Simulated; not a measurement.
# ZnS: response to strain

The reference is ZnS in the wurtzite structure (space group P6_3mc, No. 186).

```
CELL_PARAMETERS angstrom
      3.84511     0.00000     0.00000
     -1.92255     3.32996     0.00000
      0.00000     0.00000     6.30566
ATOMIC_POSITIONS crystal
  Zn 0.66667 0.33333 0.99985
  Zn 0.33333 0.66667 0.49985
  S  0.66667 0.33333 0.62535
  S  0.33333 0.66667 0.12535
```

Cartesian axes are those of the cell as printed.

Strains are applied to the cell and any free atomic positions relax.

All numbers come from DFT with PBE, PAW potentials and a 420 eV plane-wave cutoff, no SOC.

Candidates:
(a) uniaxial strain ε_xx = +4.01 %
(b) uniaxial strain ε_zz = −0.82 %
(c) tensor shear ε_yz = +1.84 %
(d) isotropic strain −2.37 %

Notes on the quantities. energy relative to the base: free energy F.

### Question
Order them by energy relative to the base, highest first.

### Answer
(d) isotropic strain −2.37 % (+24 meV/atom), (a) uniaxial strain ε_xx = +4.01 % (+11 meV/atom), (c) tensor shear ε_yz = +1.84 % (+2.4 meV/atom), (b) uniaxial strain ε_zz = −0.82 % (+0.6 meV/atom)

No phonon test of stability was made.
